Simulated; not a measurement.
Step 7 of a relaxation of a melt-quenched model of amorphous Zr38O80 on silicon (001). It is a model cell: composition and starting density were chosen by hand.

```yaml
crystal:
  lattice:
    - [10.94000, 0.00000, 0.00000]
    - [0.00000, 10.94000, 0.00000]
    - [0.00000, 0.00000, 22.30633]
  atoms:
    - { symbol: Si, position: [0.06244, 0.09264, 0.01233] }
    - { symbol: Si, position: [0.36486, 0.42574, 0.01775] }
    - { symbol: Si, position: [0.15987, 0.68490, 0.01671] }
    - { symbol: Si, position: [0.39968, 0.87686, 0.02120] }
    - { symbol: Si, position: [0.54583, 0.14023, 0.04804] }
    - { symbol: Si, position: [0.90518, 0.38032, 0.99841] }
    - { symbol: Si, position: [0.66196, 0.66070, 0.02791] }
    - { symbol: Si, position: [0.84113, 0.92180, 0.01751] }
    - { symbol: Si, position: [0.01536, 0.26725, 0.07095] }
    - { symbol: Si, position: [0.28486, 0.04602, 0.05185] }
    - { symbol: Si, position: [0.00677, 0.79999, 0.06654] }
    - { symbol: Si, position: [0.24877, 0.53841, 0.08507] }
    - { symbol: Si, position: [0.56397, 0.35676, 0.04063] }
    - { symbol: Si, position: [0.73219, 0.04716, 0.08527] }
    - { symbol: Si, position: [0.51958, 0.76631, 0.08760] }
    - { symbol: Si, position: [0.79457, 0.51803, 0.06594] }
    - { symbol: Si, position: [0.13394, 0.39324, 0.13676] }
    - { symbol: Si, position: [0.40159, 0.13824, 0.12854] }
    - { symbol: Si, position: [0.14618, 0.92296, 0.12144] }
    - { symbol: Si, position: [0.38330, 0.65439, 0.14435] }
    - { symbol: Si, position: [0.65036, 0.42091, 0.13058] }
    - { symbol: Si, position: [0.88387, 0.15856, 0.13450] }
    - { symbol: Si, position: [0.63893, 0.89878, 0.14688] }
    - { symbol: Si, position: [0.90710, 0.65191, 0.12931] }
    - { symbol: Si, position: [0.01366, 0.02882, 0.18898] }
    - { symbol: Si, position: [0.27423, 0.27009, 0.19006] }
    - { symbol: Si, position: [0.01636, 0.52604, 0.19875] }
    - { symbol: Si, position: [0.25258, 0.78760, 0.19409] }
    - { symbol: Si, position: [0.50002, 0.02046, 0.20202] }
    - { symbol: Si, position: [0.75970, 0.28277, 0.19167] }
    - { symbol: Si, position: [0.52229, 0.53230, 0.19682] }
    - { symbol: Si, position: [0.77643, 0.76600, 0.19449] }
    - { symbol: Si, position: [0.14096, 0.14625, 0.25067] }
    - { symbol: Si, position: [0.38854, 0.40684, 0.25150] }
    - { symbol: Si, position: [0.14168, 0.65671, 0.25915] }
    - { symbol: Si, position: [0.37552, 0.89639, 0.26230] }
    - { symbol: Si, position: [0.63422, 0.15794, 0.25041] }
    - { symbol: Si, position: [0.88750, 0.39583, 0.25615] }
    - { symbol: Si, position: [0.65264, 0.64758, 0.25957] }
    - { symbol: Si, position: [0.89878, 0.89743, 0.25178] }
    - { symbol: Si, position: [0.01634, 0.26758, 0.31421] }
    - { symbol: Si, position: [0.24659, 0.02438, 0.31922] }
    - { symbol: Si, position: [0.03327, 0.80081, 0.31979] }
    - { symbol: Si, position: [0.26870, 0.52638, 0.31997] }
    - { symbol: Si, position: [0.52249, 0.29408, 0.30931] }
    - { symbol: Si, position: [0.75530, 0.02061, 0.30421] }
    - { symbol: Si, position: [0.51187, 0.76741, 0.31564] }
    - { symbol: Si, position: [0.77905, 0.52066, 0.32125] }
    - { symbol: Si, position: [0.16190, 0.36931, 0.37511] }
    - { symbol: Si, position: [0.37737, 0.17183, 0.35428] }
    - { symbol: Si, position: [0.11540, 0.94976, 0.40200] }
    - { symbol: Si, position: [0.39732, 0.64818, 0.38387] }
    - { symbol: Si, position: [0.61430, 0.43995, 0.37310] }
    - { symbol: Si, position: [0.88933, 0.12408, 0.36592] }
    - { symbol: Si, position: [0.62891, 0.90657, 0.36901] }
    - { symbol: Si, position: [0.92748, 0.64391, 0.36584] }
    - { symbol: Zr, position: [0.95065, 0.59588, 0.88226] }
    - { symbol: Zr, position: [0.30717, 0.08228, 0.72240] }
    - { symbol: Zr, position: [0.63635, 0.29828, 0.93028] }
    - { symbol: Zr, position: [0.85919, 0.16277, 0.51081] }
    - { symbol: Zr, position: [0.11007, 0.58130, 0.61592] }
    - { symbol: Zr, position: [0.19419, 0.45067, 0.91681] }
    - { symbol: Zr, position: [0.17644, 0.67725, 0.45721] }
    - { symbol: Zr, position: [0.65557, 0.82503, 0.92319] }
    - { symbol: Zr, position: [0.67100, 0.65839, 0.46582] }
    - { symbol: Zr, position: [0.48520, 0.15398, 0.56905] }
    - { symbol: Zr, position: [0.21677, 0.92682, 0.59170] }
    - { symbol: Zr, position: [0.41237, 0.40915, 0.80542] }
    - { symbol: Zr, position: [0.90217, 0.11419, 0.91166] }
    - { symbol: Zr, position: [0.00478, 0.84022, 0.68692] }
    - { symbol: Zr, position: [0.39089, 0.90786, 0.47058] }
    - { symbol: Zr, position: [0.66627, 0.39156, 0.52592] }
    - { symbol: Zr, position: [0.75794, 0.66695, 0.60982] }
    - { symbol: Zr, position: [0.55880, 0.11047, 0.82769] }
    - { symbol: Zr, position: [0.87677, 0.85890, 0.47234] }
    - { symbol: Zr, position: [0.07125, 0.18791, 0.61476] }
    - { symbol: Zr, position: [0.18781, 0.65008, 0.78989] }
    - { symbol: Zr, position: [0.36829, 0.69798, 0.91688] }
    - { symbol: Zr, position: [0.29412, 0.36720, 0.65167] }
    - { symbol: Zr, position: [0.95523, 0.47822, 0.47478] }
    - { symbol: Zr, position: [0.22970, 0.20874, 0.48678] }
    - { symbol: Zr, position: [0.79713, 0.86285, 0.79262] }
    - { symbol: Zr, position: [0.46696, 0.81423, 0.79047] }
    - { symbol: Zr, position: [0.42205, 0.64492, 0.54744] }
    - { symbol: Zr, position: [0.11715, 0.28882, 0.78518] }
    - { symbol: Zr, position: [0.81451, 0.31538, 0.80814] }
    - { symbol: Zr, position: [0.66100, 0.55169, 0.86719] }
    - { symbol: Zr, position: [0.54260, 0.60416, 0.70526] }
    - { symbol: Zr, position: [0.58037, 0.17019, 0.42250] }
    - { symbol: Zr, position: [0.79595, 0.01969, 0.63621] }
    - { symbol: Zr, position: [0.12256, 0.92246, 0.83683] }
    - { symbol: Zr, position: [0.90340, 0.54460, 0.72543] }
    - { symbol: Zr, position: [0.57415, 0.26487, 0.68742] }
    - { symbol: Zr, position: [0.27469, 0.14661, 0.93385] }
    - { symbol: O, position: [0.46263, 0.42805, 0.69364] }
    - { symbol: O, position: [0.05841, 0.73426, 0.84668] }
    - { symbol: O, position: [0.30501, 0.78628, 0.40731] }
    - { symbol: O, position: [0.82555, 0.27031, 0.96188] }
    - { symbol: O, position: [0.05012, 0.18437, 0.52315] }
    - { symbol: O, position: [0.51697, 0.40609, 0.88530] }
    - { symbol: O, position: [0.79277, 0.96219, 0.94629] }
    - { symbol: O, position: [0.27315, 0.26467, 0.39474] }
    - { symbol: O, position: [0.57783, 0.32854, 0.60050] }
    - { symbol: O, position: [0.29387, 0.78912, 0.84207] }
    - { symbol: O, position: [0.51472, 0.76906, 0.49193] }
    - { symbol: O, position: [0.40605, 0.19215, 0.66005] }
    - { symbol: O, position: [0.26902, 0.32822, 0.98066] }
    - { symbol: O, position: [0.52917, 0.97879, 0.41625] }
    - { symbol: O, position: [0.28529, 0.77265, 0.99811] }
    - { symbol: O, position: [0.77967, 0.75196, 0.53023] }
    - { symbol: O, position: [0.11323, 0.39312, 0.62244] }
    - { symbol: O, position: [0.78353, 0.72501, 0.87131] }
    - { symbol: O, position: [0.89214, 0.73315, 0.74916] }
    - { symbol: O, position: [0.72583, 0.17555, 0.86595] }
    - { symbol: O, position: [0.42335, 0.17360, 0.48113] }
    - { symbol: O, position: [0.21625, 0.01641, 0.45818] }
    - { symbol: O, position: [0.13837, 0.63303, 0.94607] }
    - { symbol: O, position: [0.65616, 0.17550, 0.51802] }
    - { symbol: O, position: [0.54192, 0.56689, 0.39878] }
    - { symbol: O, position: [0.09196, 0.60722, 0.71098] }
    - { symbol: O, position: [0.24644, 0.30404, 0.85958] }
    - { symbol: O, position: [0.46686, 0.15041, 0.89742] }
    - { symbol: O, position: [0.62666, 0.09126, 0.64009] }
    - { symbol: O, position: [0.87950, 0.17712, 0.61043] }
    - { symbol: O, position: [0.27821, 0.78232, 0.52825] }
    - { symbol: O, position: [0.85211, 0.35045, 0.51684] }
    - { symbol: O, position: [0.17394, 0.09575, 0.78932] }
    - { symbol: O, position: [0.61089, 0.64070, 0.95709] }
    - { symbol: O, position: [0.30682, 0.55402, 0.85163] }
    - { symbol: O, position: [0.92030, 0.57958, 0.63053] }
    - { symbol: O, position: [0.84300, 0.98621, 0.53974] }
    - { symbol: O, position: [0.35801, 0.53118, 0.96068] }
    - { symbol: O, position: [0.07618, 0.16579, 0.94020] }
    - { symbol: O, position: [0.07020, 0.59114, 0.52315] }
    - { symbol: O, position: [0.52323, 0.71497, 0.86382] }
    - { symbol: O, position: [0.43752, 0.99630, 0.77626] }
    - { symbol: O, position: [0.56497, 0.51212, 0.78781] }
    - { symbol: O, position: [0.30193, 0.54937, 0.60950] }
    - { symbol: O, position: [0.47028, 0.86080, 0.95277] }
    - { symbol: O, position: [0.11340, 0.36647, 0.44903] }
    - { symbol: O, position: [0.82931, 0.82849, 0.63742] }
    - { symbol: O, position: [0.62242, 0.76535, 0.74827] }
    - { symbol: O, position: [0.79678, 0.17426, 0.42074] }
    - { symbol: O, position: [0.04578, 0.56950, 0.40039] }
    - { symbol: O, position: [0.29628, 0.27264, 0.56701] }
    - { symbol: O, position: [0.97567, 0.02573, 0.41265] }
    - { symbol: O, position: [0.39661, 0.98641, 0.55572] }
    - { symbol: O, position: [0.93970, 0.96463, 0.84695] }
    - { symbol: O, position: [0.10814, 0.77459, 0.61803] }
    - { symbol: O, position: [0.46225, 0.23672, 0.77293] }
    - { symbol: O, position: [0.55381, 0.53569, 0.51876] }
    - { symbol: O, position: [0.55823, 0.67286, 0.61917] }
    - { symbol: O, position: [0.70707, 0.23426, 0.74747] }
    - { symbol: O, position: [0.08299, 0.49259, 0.83588] }
    - { symbol: O, position: [0.72394, 0.86646, 0.42446] }
    - { symbol: O, position: [0.38075, 0.68272, 0.74156] }
    - { symbol: O, position: [0.96119, 0.36786, 0.74274] }
    - { symbol: O, position: [0.29870, 0.94331, 0.66807] }
    - { symbol: O, position: [0.99666, 0.44728, 0.94625] }
    - { symbol: O, position: [0.96607, 0.23180, 0.83976] }
    - { symbol: O, position: [0.61651, 0.35833, 0.43661] }
    - { symbol: O, position: [0.34160, 0.58934, 0.45704] }
    - { symbol: O, position: [0.17934, 0.21897, 0.69309] }
    - { symbol: O, position: [0.25192, 0.41144, 0.74911] }
    - { symbol: O, position: [0.13628, 0.84400, 0.75206] }
    - { symbol: O, position: [0.72447, 0.55384, 0.69010] }
    - { symbol: O, position: [0.22725, 0.98615, 0.90304] }
    - { symbol: O, position: [0.06936, 0.84017, 0.45804] }
    - { symbol: O, position: [0.04542, 0.00233, 0.64167] }
    - { symbol: O, position: [0.84664, 0.97594, 0.72507] }
    - { symbol: O, position: [0.82377, 0.51022, 0.81612] }
    - { symbol: O, position: [0.73936, 0.79310, 0.00829] }
    - { symbol: O, position: [0.63684, 0.93216, 0.83983] }
    - { symbol: O, position: [0.85670, 0.67890, 0.43139] }
```

Level of theory: PBE, scalar-relativistic without spin-orbit coupling (plane waves to 420 eV, PAW). Sampling: the zone centre alone; Fermi-Dirac width 0.05 eV; no spin polarisation.

Question: What forces act on the atoms?

Answer: 
```
atom     Fx     Fy     Fz
----  -----  -----  -----
Si1   -0.13  -0.06   0.07
Si2    0.09   0.01   0.05
Si3   -0.13  -0.03   0.09
Si4    0.02   0.30   0.05
Si5   -0.08  -0.12  -0.17
Si6   -0.07   0.09   0.15
Si7   -0.03  -0.04  -0.01
Si8    0.14  -0.05   0.22
Si9    0.03   0.08  -0.01
Si10  -0.14  -0.14   0.18
Si11  -0.14   0.09  -0.11
Si12  -0.02  -0.01  -0.06
Si13  -0.01   0.05   0.10
Si14   0.09   0.02  -0.01
Si15  -0.02   0.03  -0.02
Si16   0.03  -0.08   0.00
Si17  -0.04   0.04   0.01
Si18  -0.08  -0.02  -0.09
Si19  -0.07  -0.14   0.08
Si20   0.01  -0.03  -0.02
Si21  -0.01   0.03   0.00
Si22  -0.07  -0.05  -0.01
Si23   0.00  -0.04  -0.01
Si24   0.02   0.03   0.01
Si25  -0.03   0.06  -0.03
Si26   0.06   0.06  -0.01
Si27   0.05   0.00  -0.01
Si28   0.05  -0.01   0.03
Si29  -0.01   0.02  -0.01
Si30   0.03   0.00   0.06
Si31   0.00   0.01   0.02
Si32  -0.03   0.00   0.01
Si33   0.02   0.01  -0.01
Si34   0.01  -0.04   0.02
Si35  -0.06  -0.06   0.07
Si36   0.03   0.06   0.00
Si37   0.01   0.02  -0.05
Si38   0.00   0.00   0.00
Si39  -0.05   0.11  -0.03
Si40   0.01  -0.06  -0.10
Si41  -0.02   0.06   0.05
Si42  -0.06  -0.03   0.08
Si43  -0.05   0.13   0.10
Si44   0.04   0.05  -0.04
Si45  -0.05   0.02   0.00
Si46   0.06   0.12   0.04
Si47   0.09   0.06   0.00
Si48   0.02   0.02   0.12
Si49  -0.14   0.13   0.04
Si50  -0.03   0.02   0.07
Si51   0.35  -0.14   0.02
Si52   0.03  -0.34   0.43
Si53   0.01   0.01  -0.02
Si54   0.13  -0.08   0.05
Si55   0.05   0.07   0.15
Si56  -0.07   0.05  -0.49
Zr57   0.01  -0.10  -0.01
Zr58  -0.02   0.01   0.05
Zr59  -0.10   0.18  -0.07
Zr60   0.15   0.31  -0.13
Zr61  -0.06  -0.05  -0.32
Zr62  -0.10  -0.02  -0.16
Zr63  -0.17   0.04   0.02
Zr64   0.06  -0.10  -0.30
Zr65  -0.03   0.03   0.19
Zr66  -0.02   0.11   0.12
Zr67   0.11   0.05   0.06
Zr68  -0.06   0.07  -0.12
Zr69  -0.12  -0.03  -0.18
Zr70   0.02  -0.04  -0.14
Zr71  -0.17  -0.05  -0.06
Zr72   0.20   0.14  -0.16
Zr73   0.01  -0.17   0.02
Zr74   0.13   0.03  -0.26
Zr75  -0.04   0.04   0.33
Zr76  -0.06   0.05   0.04
Zr77   0.07  -0.09  -0.08
Zr78  -0.17   0.04  -0.05
Zr79   0.00  -0.06  -0.09
Zr80  -0.87   0.70  -0.01
Zr81  -0.20  -0.10   0.11
Zr82  -0.06  -0.07   0.16
Zr83  -0.11   0.23   0.14
Zr84   0.16  -0.03   0.02
Zr85   0.10  -0.02  -0.07
Zr86   0.08   0.12  -0.10
Zr87   0.07  -0.14  -0.07
Zr88   0.13  -0.13  -0.17
Zr89  -0.01   0.01   0.16
Zr90   0.14  -0.10   0.00
Zr91   0.09  -0.01  -0.12
Zr92  -0.05   0.08  -0.08
Zr93  -0.01   0.09  -0.04
Zr94   0.22   0.00  -0.01
O95    0.07   0.01   0.08
O96   -0.05   0.05   0.00
O97    0.28  -0.03  -0.06
O98    0.10  -0.15  -0.06
O99    0.03  -0.08  -0.07
O100   0.08  -0.09   0.07
O101   0.01   0.06  -0.02
O102   0.05  -0.08   0.06
O103  -0.13  -0.13   0.12
O104   0.00   0.05   0.06
O105  -0.05   0.06  -0.04
O106   0.08   0.06  -0.04
O107  -0.08  -0.13  -0.05
O108   0.11   0.01  -0.04
O109   0.12  -0.13  -0.15
O110  -0.11   0.17  -0.22
O111  -0.04   0.01   0.05
O112  -0.01   0.07   0.09
O113   0.00  -0.01  -0.02
O114   0.03  -0.06   0.02
O115   0.07   0.00   0.04
O116   0.03   0.13  -0.05
O117   0.08   0.05  -0.03
O118  -0.08   0.05  -0.14
O119  -0.26   0.14  -0.28
O120  -0.01   0.01   0.19
O121  -0.07   0.06   0.00
O122  -0.21   0.04   0.18
O123  -0.08  -0.02  -0.02
O124   0.08  -0.02   0.01
O125  -0.05   0.02   0.00
O126   0.17  -0.14  -0.06
O127   0.01  -0.09  -0.03
O128   0.05   0.05   0.09
O129   0.06  -0.02   0.01
O130  -0.12   0.02   0.05
O131   0.03  -0.13  -0.06
O132   0.12   0.03  -0.04
O133   0.11  -0.02   0.01
O134  -0.01  -0.06   0.19
O135   0.09   0.00   0.04
O136   0.04  -0.03   0.07
O137  -0.01   0.04  -0.01
O138   0.03  -0.04   0.04
O139  -0.05   0.00  -0.03
O140   0.20  -0.20   0.00
O141   0.08   0.13   0.00
O142  -0.06  -0.04  -0.03
O143  -0.02  -0.08   0.03
O144   0.15   0.04  -0.03
O145   0.03  -0.02  -0.03
O146  -0.17   0.16  -0.06
O147   0.02  -0.05  -0.05
O148  -0.01   0.09   0.07
O149   0.00  -0.05   0.01
O150   0.03  -0.14   0.00
O151  -0.11  -0.17  -0.01
O152  -0.02   0.01  -0.06
O153  -0.16  -0.01   0.08
O154   0.02   0.06   0.03
O155   0.15  -0.28  -0.41
O156   0.05  -0.02  -0.01
O157  -0.09  -0.06   0.05
O158   0.03   0.06   0.07
O159  -0.01  -0.01  -0.03
O160   0.07  -0.07   0.16
O161   0.01  -0.22  -0.04
O162   0.03   0.10   0.04
O163   0.07   0.10   0.06
O164  -0.03   0.00   0.05
O165  -0.03   0.04   0.06
O166   0.04  -0.03   0.03
O167  -0.01   0.08   0.00
O168  -0.28   0.07  -0.07
O169   0.00  -0.07   0.04
O170  -0.03   0.02  -0.05
O171   0.01   0.08   0.08
O172   0.05   0.05  -0.20
O173  -0.06   0.03   0.07
O174   0.51  -0.62   0.55
```
(forces in eV/Å)
